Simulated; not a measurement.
Input and report of a finite-temperature phonon run (PBEsol). The cell is fixed at its relaxed static size. Melting and transitions to other phases are not modelled. The LO–TO splitting is left out, so the three optical modes at q = 0 come out equal, where the real crystal's longitudinal one lies well above the other two. An odd repeat of the supercell leaves out some zone-boundary points, where instabilities often lie.

Input:
```yaml
crystal:
  lattice:
    - [0.0, 2.3146487648, 2.3146487648]
    - [2.3146487648, 0.0, 2.3146487648]
    - [2.3146487648, 2.3146487648, 0.0]
  atoms:
    - { symbol: F, position: [0.0, 0.0, 0.0] }
    - { symbol: Na, position: [0.5, 0.5, 0.5] }
kpoints:
  mp_grid: { grid: [9, 9, 9] }
hamiltonian:
  xc: pbesol
  pseudopotentials: { kind: paw }
scf:
  occupations: { method: fixed }
phonons:
  supercell: [3, 3, 3]
  self_consistent:
    temperatures: [300, 600]
    max_frequency_error: 3.0
    max_frames: 240
checkpoint:
  write: run
output:
  stress: true
```

```
--- Phonons at temperature: the self-consistent harmonic approximation ---
  24 frames of 54 atoms (3×3×3 cells), in populations of 8, 8 at 600 K and 8 at 300 K: nothing lacks frames
  of 24 their SCF's own steps read whether they stand on a minimum of the electronic energy; no probe, look outside the group or whole filling of a shell is made of a frame, whatever scf.lower_state_search; one on another minimum than the …
  at 300 K
    the largest error of a frequency is 0.03 times what was asked for; the fitted model misses 1.1 % of the forces, every mode counted alike and far frames for less, of frames that it was not fitted to; the frames count as 8.0 of this …
    softest of the free energy's second derivatives: 119.15 ± 0.08 cm⁻¹ at q 0.0000 0.3333 0.3333; not told ahead of this temperature's last population
    the crystal stands in this phase at this temperature, as far as these wave vectors tell
    the ions' mean positions are those at rest
    free energy -2278.908773 ± 0.000031 eV a cell, of which vibrations 0.013592; entropy 48.719 ± 0.006 J/(mol·K) of cells
      by the supercell's own 159 modes alone, which lack the rigid motions: not to be laid beside figures on a mesh. There are none: the force constants hold no dipole–dipole term between the supercell's wave vectors
      the supercell's own free energy is the best Gaussian's, an upper bound on the crystal's: what lies beyond it on the fitted surface stands below, to be added
    pressure 1.5920 ± 0.0078 GPa; at rest -0.0089, so that the ions' motion makes +1.6009
      stress (GPa, positive in compression): xx 1.5920 ± 0.0078, yy 1.5920 ± 0.0078, zz 1.5920 ± 0.0078, yz -0.0000 ± 0.0000, xz -0.0000 ± 0.0000, xy 0.0000 ± 0.0000
      by the supercell's own 159 modes alone, which lack the rigid motions: in the warmth about 1/54 of what the motion makes, which no ± holds; not to be laid beside figures on a mesh
    beyond the Gaussian, in the hollow that it stands in and those that the ions reach from there, by exact statistics on the surface that is fitted to the frames (rings of 4 beads):
      free energy -0.002387 ± 0.000116 eV a cell
      leaving out a pair of frames, or group of many, changes the fitted energy by up to 0.02 k_B T, T the rings' temperature (one standard deviation); of these ± those of the frequencies lack the bias that few frames leave, and those of …
      pressure +0.0545 ± 0.0056 GPa; with it, by the rings' own mean, 1.6464 ± 0.0083, so that the ions' motion makes +1.6553: by the supercell's own 159 modes alone, as the Gaussian's
      mean square displacement, over the three axes, of site 0 from 0, F, the most changed: 0.02868 ± 0.00008 Å², of which +0.00239 beyond the Gaussian's
      softest frequency by how far the rings' centres move (above zero always: no sign of whether the crystal stands): 118.94 ± 0.09 cm⁻¹ at q 0.3333 0.3333 0.0000
    frequencies (cm⁻¹; below zero: imaginary; ±: error) of the harmonic crystal, of the Gaussian, of the free energy's second derivatives, each in its own ascending order
      q 0.0000 0.0000 0.0000
           239.30      256.88 ±  0.22      240.43 ±  0.57
           239.30      256.88 ±  0.22      240.43 ±  0.57
           239.30      256.88 ±  0.22      240.43 ±  0.57
      q 0.0000 0.0000 0.3333, and 7 like it
           134.34      142.37 ±  0.04      132.20 ±  0.09
           134.34      142.37 ±  0.04      132.20 ±  0.09
           215.37      220.49 ±  0.11      214.46 ±  0.12
           217.08      231.92 ±  0.06      216.58 ±  0.12
           217.08      231.92 ±  0.06      216.58 ±  0.12
           356.86      365.67 ±  0.15      356.53 ±  0.23
      q 0.0000 0.3333 0.3333, and 5 like it
           122.61      119.58 ±  0.09      119.15 ±  0.08
           122.61      119.58 ±  0.09      119.15 ±  0.08
           232.75      249.32 ±  0.09      236.29 ±  0.14
           250.02      268.89 ±  0.12      253.37 ±  0.17
           250.02      268.89 ±  0.12      253.37 ±  0.17
           305.75      307.81 ±  0.12      302.02 ±  0.14
      q 0.0000 0.3333 0.6667, and 11 like it
           164.83      169.27 ±  0.09      161.20 ±  0.18
           212.25      210.07 ±  0.05      209.12 ±  0.06
           219.40      235.73 ±  0.04      220.69 ±  0.16
           241.28      247.42 ±  0.09      239.72 ±  0.15
           263.04      274.07 ±  0.04      262.89 ±  0.21
           265.20      283.93 ±  0.09      269.75 ±  0.16
  at 600 K
    the largest error of a frequency is 0.05 times what was asked for; the fitted model misses 1.5 % of the forces, every mode counted alike and far frames for less, of frames that it was not fitted to; the frames count as 12.0 of this …
    softest of the free energy's second derivatives: 116.61 ± 0.14 cm⁻¹ at q 0.3333 0.0000 0.3333; not told ahead of this temperature's last population
    the crystal stands in this phase at this temperature, as far as these wave vectors tell
    the ions' mean positions are those at rest
    free energy -2279.113289 ± 0.000084 eV a cell, of which vibrations -0.190925; entropy 79.544 ± 0.022 J/(mol·K) of cells
      by the supercell's own 159 modes alone, which lack the rigid motions: not to be laid beside figures on a mesh. There are none: the force constants hold no dipole–dipole term between the supercell's wave vectors
      the supercell's own free energy is the best Gaussian's, an upper bound on the crystal's: what lies beyond it on the fitted surface stands below, to be added
    pressure 2.8147 ± 0.0088 GPa; at rest -0.0089, so that the ions' motion makes +2.8236
      stress (GPa, positive in compression): xx 2.8147 ± 0.0088, yy 2.8147 ± 0.0088, zz 2.8147 ± 0.0088, yz -0.0000 ± 0.0000, xz 0.0000 ± 0.0000, xy 0.0000 ± 0.0000
      by the supercell's own 159 modes alone, which lack the rigid motions: in the warmth about 1/54 of what the motion makes, which no ± holds; not to be laid beside figures on a mesh
    beyond the Gaussian, in the hollow that it stands in and those that the ions reach from there, by exact statistics on the surface that is fitted to the frames (rings of 2 beads):
      free energy -0.008880 ± 0.000447 eV a cell
      leaving out a pair of frames, or group of many, changes the fitted energy by up to 0.05 k_B T, T the rings' temperature (one standard deviation); of these ± those of the frequencies lack the bias that few frames leave, and those of …
      pressure +0.1815 ± 0.0139 GPa; with it, by the rings' own mean, 2.9959 ± 0.0147, so that the ions' motion makes +3.0048: by the supercell's own 159 modes alone, as the Gaussian's
      mean square displacement, over the three axes, of site 1 from 0, Na, the most changed: 0.05635 ± 0.00044 Å², of which +0.00833 beyond the Gaussian's
      softest frequency by how far the rings' centres move (above zero always: no sign of whether the crystal stands): 115.68 ± 0.18 cm⁻¹ at q 0.3333 0.0000 0.3333
    frequencies (cm⁻¹; below zero: imaginary; ±: error) of the harmonic crystal, of the Gaussian, of the free energy's second derivatives, each in its own ascending order
      q 0.0000 0.0000 0.0000
           239.30      268.97 ±  0.21      238.61 ±  0.41
           239.30      268.97 ±  0.21      238.61 ±  0.41
           239.30      268.97 ±  0.21      238.61 ±  0.41
      q 0.0000 0.0000 0.3333, and 7 like it
           134.34      147.93 ±  0.11      130.02 ±  0.23
```

Cost: around 120 core-minutes (rough).

The program is a first-principles code.
